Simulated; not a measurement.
**TaC under a change: 5 layers**

Take TaC in the rock salt structure (space group Fm-3m, No. 225; a = 4.476 Å) as the base. Axes: x, y, z lie along the cube axes.

Perturbation: a free-standing slab of 5 layers (10 atoms, 2 a layer) is cut normal to the z axis, with 15 Å of vacuum and the in-plane cell held at bulk.

The values are results of PBE (PAW; 420 eV plane waves; spin-orbit coupling left out), not measurements. k-mesh 15×15×1 (Γ-centred); smearing 0.05 eV (Fermi–Dirac), for the changed cell.

* **Layer's space group (with vacuum)**: P4/mmm (No. 123)
* **Shortest interatomic distance**: 210.8 pm (base 223.8 pm)
* **Band gap**: zero (base zero)
* **Excess energy per area of both faces (slab less bulk energy over the cell's area: twice a surface energy)**: 3.1 J/m² (uncertain by up to 0.2 J/m²)
* **Thickness between the outermost nuclei**: 9.10 Å
* **Change of the spacing d12 from its bulk value of 2.238 Å**: -1.2 %
* **Change of the spacing d23 from its bulk value of 2.238 Å**: -0.1 %

Cost of the whole job for the changed cell (relaxation, final SCF and bands): around 4 core-minutes (rough).

The excess energy carries the mismatch between the slab's and the bulk's meshes. No phonon test of stability was made. All final runs are without spin polarisation. An odd electron count without spin: TaC.
